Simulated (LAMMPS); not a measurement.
One boundary with several potentials: a symmetric tilt boundary about [001] in V (bcc), boundary plane (320) of one grain on (3-20) of the other, Σ13.

Models:
- EAM-type VFe_mm.eam.fs: classical force field (static), pair style eam/fs, file VFe_mm.eam.fs (LAMMPS)
- MEAM MoCoNiVFeAlCr_2nn.meam: classical force field (static), pair style meam, file MoCoNiVFeAlCr_2nn.meam (LAMMPS); Wang, J., Kwon, H., Kim, H.S. et al. A neural network model for high entropy alloy design. npj Comput Mater 9, 60 (2023).
- MEAM library.meam-V: classical force field (static), pair style meam, file library.meam (library.meam-V) (LAMMPS); Baskes, Phys Rev B, 46, 2727-2742 (1992)

```tsv
potential	energy	excess volume	lattice constant
EAM-type VFe_mm.eam.fs	1.06 J/m²	-0.03 Å	3.030 Å
MEAM MoCoNiVFeAlCr_2nn.meam	0.809 J/m²	not determined	3.031 Å
MEAM library.meam-V	0.577 J/m²	0.26 Å	3.040 Å
```

With MoCoNiVFeAlCr_2nn.meam, an anneal at 1310 K removed the boundary and left a single crystal, so the energy given is that of the lowest start that kept a boundary.

Caution: for some boundaries under three starts reached the lowest energy, so a lower structure may have been missed.

Caution: the potential MEAM library.meam-V is a first-neighbour MEAM set with a 4 Å cutoff, used here without a parameter file and away from the static properties it was fitted to.
